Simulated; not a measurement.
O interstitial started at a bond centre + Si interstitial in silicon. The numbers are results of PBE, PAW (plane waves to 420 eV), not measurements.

Input file:

Input:
```yaml
crystal:
  lattice:
    - [10.93972682, 0.0, 0.0]
    - [0.0, 10.93972682, 0.0]
    - [0.0, 0.0, 10.93972682]
  atoms:
    - { symbol: Si, position: [-0.0254422369, -0.0272132309, -0.0093523233] }
    - { symbol: Si, position: [0.0053728115, 0.2642188543, 0.2616800004] }
    - { symbol: Si, position: [0.1404576292, 0.140891554, 0.1535710897] }
    - { symbol: Si, position: [0.1279413857, 0.3841317556, 0.382603715] }
    - { symbol: Si, position: [0.2621339278, -0.0002061335, 0.259425319] }
    - { symbol: Si, position: [0.254707442, 0.2539303683, 0.0078941907] }
    - { symbol: Si, position: [0.3846248684, 0.1268856705, 0.382725945] }
    - { symbol: Si, position: [0.3787741099, 0.3772742547, 0.1290971672] }
    - { symbol: Si, position: [0.0002435979, -0.0013844704, 0.4965338924] }
    - { symbol: Si, position: [-0.0011658172, 0.2538862332, 0.7429477404] }
    - { symbol: Si, position: [0.1293569382, 0.1256466794, 0.6175273485] }
    - { symbol: Si, position: [0.1260276076, 0.3770985467, 0.8714972916] }
    - { symbol: Si, position: [0.2556151295, -0.0002925265, 0.7403934696] }
    - { symbol: Si, position: [0.25406134, 0.253084376, 0.4999608773] }
    - { symbol: Si, position: [0.3765993237, 0.1220118272, 0.875060154] }
    - { symbol: Si, position: [0.3782328351, 0.3764539029, 0.6263985353] }
    - { symbol: Si, position: [-0.0001952827, 0.5004028408, -0.0011537799] }
    - { symbol: Si, position: [0.0002372544, 0.7503620666, 0.2475456331] }
    - { symbol: Si, position: [0.1256338242, 0.624866441, 0.1233164665] }
    - { symbol: Si, position: [0.1263266871, 0.8751469737, 0.372696039] }
    - { symbol: Si, position: [0.2505511926, 0.5032070488, 0.2505896984] }
    - { symbol: Si, position: [0.2501455849, 0.7529190086, 0.0036003883] }
    - { symbol: Si, position: [0.3766207633, 0.6261158109, 0.3752872549] }
    - { symbol: Si, position: [0.376656442, 0.8773468748, 0.1260728808] }
    - { symbol: Si, position: [0.0002327429, 0.5056814875, 0.5027780738] }
    - { symbol: Si, position: [-0.0020447254, 0.7478238557, 0.7471092723] }
    - { symbol: Si, position: [0.1255955586, 0.6255857101, 0.6275792497] }
    - { symbol: Si, position: [0.1244834995, 0.8717276689, 0.8718170283] }
    - { symbol: Si, position: [0.2515472005, 0.5008897795, 0.7499574684] }
    - { symbol: Si, position: [0.2482791082, 0.7484756154, 0.4987027319] }
    - { symbol: Si, position: [0.3758738965, 0.625428085, 0.8767400221] }
    - { symbol: Si, position: [0.3807309378, 0.8683335638, 0.619160452] }
    - { symbol: Si, position: [0.5014948988, -0.001376102, -0.0007415985] }
    - { symbol: Si, position: [0.5043146873, 0.2494917659, 0.2502790395] }
    - { symbol: Si, position: [0.6265344039, 0.1247360032, 0.1227160106] }
    - { symbol: Si, position: [0.6276846406, 0.3752529164, 0.3752082979] }
    - { symbol: Si, position: [0.7509313771, -0.0010730519, 0.2472521714] }
    - { symbol: Si, position: [0.7528118742, 0.2505668396, 0.0003584754] }
    - { symbol: Si, position: [0.876180557, 0.1257843565, 0.3730124599] }
    - { symbol: Si, position: [0.877762238, 0.3751137873, 0.1256332928] }
    - { symbol: Si, position: [0.5064152293, -0.00115815, 0.5024362704] }
    - { symbol: Si, position: [0.5020876409, 0.2512014602, 0.7502153362] }
    - { symbol: Si, position: [0.6266388522, 0.1249309304, 0.6267405893] }
    - { symbol: Si, position: [0.6260462726, 0.3746354567, 0.8761557234] }
    - { symbol: Si, position: [0.7497564336, -0.0032653608, 0.7470932827] }
    - { symbol: Si, position: [0.7494151598, 0.2472292629, 0.4977176865] }
    - { symbol: Si, position: [0.8723121958, 0.1218521636, 0.8679465647] }
    - { symbol: Si, position: [0.8691029474, 0.3801559932, 0.6185511476] }
    - { symbol: Si, position: [0.4993128252, 0.4977048047, 0.0004120856] }
    - { symbol: Si, position: [0.5006670221, 0.7506914833, 0.2494107895] }
    - { symbol: Si, position: [0.6203285237, 0.6197238831, 0.1274228515] }
    - { symbol: Si, position: [0.62684264, 0.8756108512, 0.3734388839] }
    - { symbol: Si, position: [0.7513551614, 0.4997502794, 0.2497138038] }
    - { symbol: Si, position: [0.7398915721, 0.7389337444, -0.0029196687] }
    - { symbol: Si, position: [0.8768580169, 0.6266002262, 0.3736018147] }
    - { symbol: Si, position: [0.856491075, 0.8584035972, 0.1264992002] }
    - { symbol: Si, position: [0.5011069627, 0.5006980632, 0.498655566] }
    - { symbol: Si, position: [0.5007626058, 0.74710553, 0.7496795397] }
    - { symbol: Si, position: [0.6264088021, 0.6246384829, 0.623394262] }
    - { symbol: Si, position: [0.6243931335, 0.8730587383, 0.8731928943] }
    - { symbol: Si, position: [0.7478873412, 0.5002769341, 0.74954743] }
    - { symbol: Si, position: [0.7505597338, 0.7494497881, 0.4982944794] }
    - { symbol: Si, position: [0.8744215273, 0.6234730093, 0.8734876919] }
    - { symbol: Si, position: [0.8754875928, 0.8744511421, 0.6218752786] }
    - { symbol: O, position: [0.0355199536, 0.0378778058, 0.1117164067] }
    - { symbol: Si, position: [0.119678118, 0.1178203753, -0.1217177351] }
  host:
    repeats: [2, 2, 2]
    atoms:
      - { symbol: Si, position: [0.0, 0.0, 0.0] }
      - { symbol: Si, position: [0.0, 0.5, 0.5] }
      - { symbol: Si, position: [0.25, 0.25, 0.25] }
      - { symbol: Si, position: [0.25, 0.75, 0.75] }
      - { symbol: Si, position: [0.5, 0.0, 0.5] }
      - { symbol: Si, position: [0.5, 0.5, 0.0] }
      - { symbol: Si, position: [0.75, 0.25, 0.75] }
      - { symbol: Si, position: [0.75, 0.75, 0.25] }
basis:
  ecutwfc: 420
  ecutrho_ratio: 4
  xc_grid: 2
kpoints:
  mp_grid: { grid: [2, 2, 2], shift: [0.5, 0.5, 0.5] }
hamiltonian:
  xc: pbe
  dispersion: none
  pseudopotentials: { paw: { folder: ./paw }, kind: paw }
total_charge: 2
scf:
  n_extra_bands: 10
  occupations: { method: fermi_dirac, width: 0.01 }
relax:
  f_tol: 0.02
  max_steps: 90
checkpoint:
  write: qp2m0.run
  write_every: 1000
output:
  forces: true
  charged_corrections:
    epsilon: 12.975
    static_epsilon: 12.975
    defect_position: [0.101535, 0.080775, 0.97394]
```

Log, shortened and rounded:

```
Relaxation: its limit of steps is 90 (relax.max_steps)
WARN dft: RAYON_NUM_THREADS=4 ignored (pool sized by the plan → 4); use --threads N
Pseudopotentials: kind: paw
Pseudopotential: Si, paw, valence charge 4
Pseudopotential: O, paw, valence charge 6
Functional definition: PBE
Crystal: 66 atoms, lattice volume = 1309.241 Å³
Basis set: ecut = 420 eV, 25677 PW (Γ), exchange–correlation on 150×150×150 points (8 copies of the dense FFT grid, shifted against one another)
Bands: 142, of which v1, the nominal top of the filled ones, is band 132 counted from 1 (131 counted from 0)
Symmetry: 1 space group operations
Space group: P1 (ITA 1), of the structure as read, at distance tolerance 1.1e-4 Å
k-points: 4 of 8 (time reversal used)
Initial density: superposition of atomic densities (chi_scale 0.1, normalization cell, long waves kept (reshape's long-wave potential 0.64 eV rms))
Initial wavefunctions: pseudopotential atomic-orbital guess
Eigensolver: davidson
Functional: x = pbe(κ = 0.804, μ = 0.219515), c = pbe(β = 0.066725)
SCF iter   1: F=—  HF=-41917.711565 eV  |F-HF|=—  |Δ(HF+E_count)|=         —  Δρ=6.21e-2  dr2=1.09e2  ethr=3.10e-3  ⟨swp⟩=10.8  Hψ=3456  notcnv=0
all-band conjugate gradients solve this SCF's bands
preconditioner: auto → Resta (q_TF=auto, 2.089 Å⁻¹)
SCF iter   2: F=—  HF=-41909.328788 eV  |F-HF|=—  |Δ(HF+E_count)|=    8.38e0  Δρ=3.39e-2  dr2=2.41e1  ethr=3.10e-3  ⟨swp⟩=4.2  Hψ=1187  notcnv=0  defer=6
SCF iter   3: F=—  HF=-41905.973802 eV  |F-HF|=—  |Δ(HF+E_count)|=    3.35e0  Δρ=1.41e-2  dr2=5.69e0  ethr=3.10e-3  ⟨swp⟩=3.8  Hψ=1296  notcnv=0  defer=10
SCF iter   4: F=—  HF=-41905.238171 eV  |F-HF|=—  |Δ(HF+E_count)|=   7.36e-1  Δρ=4.73e-3  dr2=8.21e-1  ethr=2.16e-3  ⟨swp⟩=3.0  Hψ=1107  notcnv=0  defer=10
SCF iter   5: F=—  HF=-41905.112833 eV  |F-HF|=—  |Δ(HF+E_count)|=   1.25e-1  Δρ=3.83e-3  dr2=3.43e-1  ethr=3.11e-4  ⟨swp⟩=3.5  Hψ=1301  notcnv=0  defer=10
SCF iter   6: F=—  HF=-41905.046214 eV  |F-HF|=—  |Δ(HF+E_count)|=   6.66e-2  Δρ=3.77e-4  dr2=3.52e-3  ethr=1.30e-4  ⟨swp⟩=4.0  Hψ=1176  notcnv=0  defer=10
SCF iter   7: F=—  HF=-41905.046094 eV  |F-HF|=—  |Δ(HF+E_count)|=   1.20e-4  Δρ=1.61e-4  dr2=4.69e-4  ethr=1.33e-6  ⟨swp⟩=2.8  Hψ=1137  notcnv=0  defer=10
SCF iter   8: F=—  HF=-41905.046107 eV  |F-HF|=—  |Δ(HF+E_count)|=   1.31e-5  Δρ=3.11e-5  dr2=2.20e-5  ethr=1.78e-7  ⟨swp⟩=2.0  Hψ=1083  notcnv=0  defer=10
SCF iter   9: F=-41905.046123 eV  HF=-41905.046125 eV  |F-HF|=1.36e-6  |Δ(HF+E_count)|=   1.75e-5  Δρ=1.02e-5  dr2=2.95e-6  ethr=3.79e-9  ⟨swp⟩=5.5  Hψ=2270  notcnv=0
SCF 1 converged in 9 iterations: F = -41905.046123 eV  dr2 = 2.95e-6
relax step   1: F+E_penalty+E_count = -41905.04612320 eV  Δ(F+E_penalty+E_count) = +0.000e0 eV  max|allowed force component| = 6.645e-1 eV/Å  Δτ_max = 0.0000 Å  (9 SCF iters, dr2 threshold 1.00e-5 eV, accepted)
relax step   2: F+E_penalty+E_count = -41905.19214734 eV  Δ(F+E_penalty+E_count) = -1.460e-1 eV  max|allowed force component| = 2.606e-1 eV/Å  Δτ_max = 0.0480 Å  (5 SCF iters, dr2 threshold 2.76e-5 eV, accepted)
relax step   3: F+E_penalty+E_count = -41905.21271135 eV  Δ(F+E_penalty+E_count) = -2.056e-2 eV  max|allowed force component| = 2.668e-1 eV/Å  Δτ_max = 0.1054 Å  (6 SCF iters, dr2 threshold 4.25e-6 eV, accepted)
relax step   4: F+E_penalty+E_count = -41905.22057262 eV  Δ(F+E_penalty+E_count) = -7.861e-3 eV  max|allowed force component| = 4.115e-2 eV/Å  Δτ_max = 0.0341 Å  (5 SCF iters, dr2 threshold 1.10e-5 eV, accepted)
relax step   5: F+E_penalty+E_count = -41905.22154236 eV  Δ(F+E_penalty+E_count) = -9.697e-4 eV  max|allowed force component| = 2.702e-2 eV/Å  Δτ_max = 0.0071 Å  (6 SCF iters, accepted)
relax step   6: F+E_penalty+E_count = -41905.22174404 eV  Δ(F+E_penalty+E_count) = -2.017e-4 eV  max|allowed force component| = 8.053e-3 eV/Å  Δτ_max = 0.0069 Å  (6 SCF iters, accepted)
NSCF: frozen V_eff on 4 k-points
the band table was solved once a step of the walk had ended and its energy, with any forces and stress, was formed, with the checks that follow a solve (2857 …
SCF converged after 6 iterations
Free energy (F): -41905.221744 eV
Harris-Foulkes:  -41905.221744 eV  (|F-HF|=3.70e-9)
Internal energy: -41905.221744 eV  (E = F + TS)
E sigma→0 (E₀):  -41905.221744 eV
Fermi energy:    6.312056 eV
--- Per-component energies (eV) ---
  E_band       = 265.672947
  E_kinetic    = 2783.435303
  E_local      = -2298.970331  (includes V_loc(G=0)·N_el)
  E_nonlocal   = 1523.402429
  E_hartree    = 783.402868
  E_xc         = -3717.777551
  E_vxc        = -3164.306165  (∫ρ·V_xc dr)
  E_paw        = -33411.925187  (= ΣΔE_a)
  E_vpaw       = -144.697529  (= ΣTr[D̂ρ^β])
  E_aug_tail   = 0.003273  (compensation charges beyond the density's cutoff)
  E_ewald      = -7566.792548
  E_smearing   = -0.000000  (= −TS)
  E_closure    = 0.000000  (closes the sum)
  E_deformation_potential = 25.109797  (in the stress; not in F)
  Σ components = -41905.221744   (vs F -41905.221744, Δ=0.00e0)
  [band-id]    e_kinetic+e_local+e_nonlocal+2·e_hartree+e_vxc+e_vpaw+e_augmentation_tail = 265.672716   (vs E_band 265.672947, Δ=-2.31e-4)
--- Forces (eV/Å), atoms counted from 1 ---
  atom   1  Si     0.00744571     0.00805277    -0.00223261
  atom   2  Si    -0.00189257    -0.00039213     0.00162052
  atom   3  Si     0.00314376     0.00445627    -0.00430099
  atom   4  Si     0.00145137    -0.00109933    -0.00230117
  atom   5  Si    -0.00031188    -0.00180863     0.00119807
  atom   6  Si    -0.00095426    -0.00092824     0.00592980
  atom   7  Si    -0.00054797     0.00166193    -0.00236881
  atom   8  Si    -0.00126614    -0.00173506    -0.00144146
  atom   9  Si     0.00144329     0.00182330    -0.00072905
  atom  10  Si     0.00245545    -0.00057616     0.00116339
  atom  11  Si    -0.00331310    -0.00319902     0.00471482
  atom  12  Si    -0.00234530    -0.00134689     0.00188266
  atom  13  Si    -0.00060652     0.00285982     0.00212930
  atom  14  Si    -0.00019361     0.00026715     0.00048890
  atom  15  Si    -0.00193694    -0.00191073     0.00169399
  atom  16  Si     0.00129775     0.00177314     0.00028871
  atom  17  Si    -0.00053034    -0.00090671    -0.00020075
  atom  18  Si     0.00037835    -0.00135926     0.00026186
  atom  19  Si     0.00102458    -0.00425907    -0.00058904
  atom  20  Si     0.00008023     0.00199478    -0.00181136
  atom  21  Si     0.00071009     0.00068864     0.00020965
  atom  22  Si     0.00116459    -0.00212389    -0.00056552
  atom  23  Si    -0.00100441     0.00007061     0.00102679
  atom  24  Si    -0.00143941     0.00111297     0.00018515
  atom  25  Si    -0.00060263     0.00116532     0.00194622
  atom  26  Si     0.00007254    -0.00121853     0.00054813
  atom  27  Si     0.00055727     0.00042182     0.00049308
  atom  28  Si    -0.00041346     0.00451585    -0.00207355
  atom  29  Si     0.00023763    -0.00111081    -0.00150763
  atom  30  Si     0.00199842    -0.00120152    -0.00251062
  atom  31  Si    -0.00089270     0.00083237    -0.00021346
  atom  32  Si    -0.00106455    -0.00159362     0.00052197
  atom  33  Si    -0.00081244    -0.00040274    -0.00061354
  atom  34  Si     0.00099551     0.00128628     0.00080765
  atom  35  Si    -0.00321412     0.00085367    -0.00043274
  atom  36  Si     0.00029955    -0.00059288     0.00043661
  atom  37  Si     0.00023701     0.00074103    -0.00089721
  atom  38  Si    -0.00168718     0.00068670    -0.00038626
  atom  39  Si     0.00118178     0.00150562     0.00005417
  atom  40  Si     0.00097453    -0.00003174    -0.00028803
  atom  41  Si     0.00090048    -0.00002850     0.00178462
  atom  42  Si    -0.00124509     0.00005092    -0.00126958
  atom  43  Si     0.00144277     0.00038906     0.00086572
  atom  44  Si     0.00050868    -0.00094774    -0.00026131
  atom  45  Si    -0.00246112     0.00003235    -0.00000575
  atom  46  Si    -0.00174333     0.00260515    -0.00225827
  atom  47  Si     0.00535401    -0.00025782    -0.00128490
  atom  48  Si    -0.00182453    -0.00102133    -0.00012483
  atom  49  Si    -0.00022617    -0.00015242     0.00198729
  atom  50  Si    -0.00091014    -0.00206307    -0.00060185
  atom  51  Si     0.00283613     0.00215938     0.00065564
  atom  52  Si     0.00052382    -0.00016757    -0.00129976
  atom  53  Si    -0.00152503    -0.00140727     0.00028458
  atom  54  Si    -0.00446471    -0.00440159     0.00105117
  atom  55  Si    -0.00038872     0.00081866    -0.00272475
  atom  56  Si    -0.00118031    -0.00209553     0.00549031
  atom  57  Si     0.00031584    -0.00069680    -0.00105163
  atom  58  Si     0.00098479     0.00125842     0.00034392
  atom  59  Si    -0.00058316    -0.00107198    -0.00064730
  atom  60  Si    -0.00084264     0.00058641    -0.00073926
  atom  61  Si     0.00102498     0.00169694    -0.00072013
  atom  62  Si     0.00030125    -0.00075848     0.00172421
  atom  63  Si     0.00042567    -0.00055899    -0.00008968
  atom  64  Si    -0.00150675    -0.00075163    -0.00245318
  atom  65  O      0.00441633     0.00063844     0.00442168
  atom  66  Si    -0.00225919    -0.00285529    -0.00520187
  max |Σ_I F_I| component: 2.72e-5 eV/Å
--- Charged-cell corrections in eV (Makov–Payne, q = +2.000 e, ε = 12.975) ---
  F (periodic)     = -41905.221744  (uncorrected; the corrections below are reported, never added to it)
  E_corr1          = +0.575669  (monopole, q²α_M/2εL)
  F Makov-Payne    = -41904.646075  (F + E_corr1; no measured alignment; for a localised charge, not one spread in a band: unchecked)
  no potential alignment in this run, which stands beside a crystal …
--- Band table (eV) ---
--- Relaxed structure (6 steps of the walk, 6 accepted, 0 SCFs on fresh bases) ---
  F+E_penalty+E_count = -41905.22174404 eV   max|allowed force component| = 8.053e-3 eV/Å
  atoms:
    - { symbol: Si, position: [-0.025767, -0.026648, -0.012965] }
    - { symbol: Si, position: [0.003822, 0.262555, 0.261619] }
    - { symbol: Si, position: [0.141712, 0.140809, 0.154364] }
    - { symbol: Si, position: [0.128942, 0.382940, 0.383497] }
    - { symbol: Si, position: [0.263417, 0.002744, 0.261459] }
    - { symbol: Si, position: [0.253245, 0.252242, 0.003565] }
    - { symbol: Si, position: [0.383802, 0.127910, 0.383357] }
    - { symbol: Si, position: [0.377896, 0.376916, 0.130048] }
    - { symbol: Si, position: [-0.000573, -0.001581, 0.498405] }
    - { symbol: Si, position: [-0.005771, 0.257495, 0.743143] }
    - { symbol: Si, position: [0.125760, 0.124765, 0.620715] }
    - { symbol: Si, position: [0.125566, 0.378807, 0.875231] }
    - { symbol: Si, position: [0.258480, -0.006769, 0.743162] }
    - { symbol: Si, position: [0.254928, 0.253920, 0.503367] }
    - { symbol: Si, position: [0.379813, 0.124567, 0.875226] }
    - { symbol: Si, position: [0.378545, 0.377531, 0.628027] }
    - { symbol: Si, position: [-0.000680, 0.501024, 0.001213] }
    - { symbol: Si, position: [3.5847e-05, 0.751069, 0.247493] }
    - { symbol: Si, position: [0.125433, 0.625265, 0.125176] }
    - { symbol: Si, position: [0.126040, 0.877154, 0.372399] }
    - { symbol: Si, position: [0.251097, 0.502356, 0.251508] }
    - { symbol: Si, position: [0.251533, 0.751192, 0.003121] }
    - { symbol: Si, position: [0.376873, 0.625962, 0.375138] }
    - { symbol: Si, position: [0.376605, 0.876849, 0.127247] }
    - { symbol: Si, position: [0.000842, 0.505999, 0.501292] }
    - { symbol: Si, position: [-0.002641, 0.747224, 0.747035] }
    - { symbol: Si, position: [0.125853, 0.626240, 0.625967] }
    - { symbol: Si, position: [0.126303, 0.867621, 0.869695] }
    - { symbol: Si, position: [0.251565, 0.502074, 0.750049] }
    - { symbol: Si, position: [0.247840, 0.748900, 0.496738] }
    - { symbol: Si, position: [0.374908, 0.625548, 0.877136] }
    - { symbol: Si, position: [0.381503, 0.868363, 0.616406] }
    - { symbol: Si, position: [0.502035, -0.001688, 0.001193] }
    - { symbol: Si, position: [0.503324, 0.250090, 0.251482] }
    - { symbol: Si, position: [0.626251, 0.124440, 0.125155] }
    - { symbol: Si, position: [0.626951, 0.375847, 0.375132] }
    - { symbol: Si, position: [0.752050, -0.000942, 0.247495] }
    - { symbol: Si, position: [0.752237, 0.250491, 0.003105] }
    - { symbol: Si, position: [0.878197, 0.125040, 0.372369] }
    - { symbol: Si, position: [0.877889, 0.375559, 0.127273] }
    - { symbol: Si, position: [0.506896, -0.000136, 0.501206] }
    - { symbol: Si, position: [0.503091, 0.250575, 0.750058] }
    - { symbol: Si, position: [0.627155, 0.124863, 0.625875] }
    - { symbol: Si, position: [0.626576, 0.373898, 0.877165] }
    - { symbol: Si, position: [0.748137, -0.003658, 0.746911] }
    - { symbol: Si, position: [0.749921, 0.246824, 0.496715] }
    - { symbol: Si, position: [0.868531, 0.125277, 0.869516] }
    - { symbol: Si, position: [0.869353, 0.380515, 0.616410] }
    - { symbol: Si, position: [0.498299, 0.497297, 3.23726e-05] }
    - { symbol: Si, position: [0.501075, 0.750306, 0.250267] }
    - { symbol: Si, position: [0.619761, 0.618767, 0.126959] }
    - { symbol: Si, position: [0.627779, 0.875199, 0.373418] }
    - { symbol: Si, position: [0.751296, 0.500049, 0.250244] }
    - { symbol: Si, position: [0.738596, 0.737588, -0.003703] }
    - { symbol: Si, position: [0.876170, 0.626781, 0.373415] }
    - { symbol: Si, position: [0.857757, 0.856774, 0.123448] }
    - { symbol: Si, position: [0.501353, 0.500349, 0.499536] }
    - { symbol: Si, position: [0.500061, 0.747546, 0.749737] }
    - { symbol: Si, position: [0.625817, 0.624815, 0.623947] }
    - { symbol: Si, position: [0.623515, 0.873076, 0.873979] }
    - { symbol: Si, position: [0.748545, 0.499059, 0.749755] }
    - { symbol: Si, position: [0.750374, 0.749388, 0.498495] }
    - { symbol: Si, position: [0.874087, 0.622504, 0.873994] }
    - { symbol: Si, position: [0.874827, 0.873808, 0.623002] }
    - { symbol: O, position: [0.040317, 0.040194, 0.104618] }
    - { symbol: Si, position: [0.120526, 0.119542, -0.131995] }
```
